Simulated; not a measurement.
# SrTe: response to strain

The reference is SrTe in the rock salt structure (space group Fm-3m, No. 225; a = 6.607 Å). Axes: x, y, z lie along the cube axes.

Strains are applied to the cell and any free atomic positions relax; under biaxial strain the out-of-plane vector relaxes too.

Calculations: unnamed code, PBEsol, PAW, cutoff 420 eV, no spin-orbit coupling.

```json
[
 {"biaxial strain, plane normal [001], relaxed out of plane (%)": "-3", "out-of-plane strain (%)": "0.72"},
 {"biaxial strain, plane normal [001], relaxed out of plane (%)": "-2.5", "out-of-plane strain (%)": "?"},
 {"biaxial strain, plane normal [001], relaxed out of plane (%)": "-2", "out-of-plane strain (%)": "0.48"},
 {"biaxial strain, plane normal [001], relaxed out of plane (%)": "-1.5", "out-of-plane strain (%)": "0.36"},
 {"biaxial strain, plane normal [001], relaxed out of plane (%)": "-1", "out-of-plane strain (%)": "0.24"},
 {"biaxial strain, plane normal [001], relaxed out of plane (%)": "-0.5", "out-of-plane strain (%)": "0.12"},
 {"biaxial strain, plane normal [001], relaxed out of plane (%)": "0", "out-of-plane strain (%)": "0.00"}
]
```

Q: Fit ε⊥ = −νε + γε² (strains in %) to the rows shown and predict the withheld row.

A: Least squares on the printed values gives ν = 0.24 (the biaxial Poisson response) and γ = 0.000 (largest residual 0.00 %); this predicts 0.60 %, and the run gives 0.60 %, in agreement.

Whether these cells are dynamically stable was not tested.
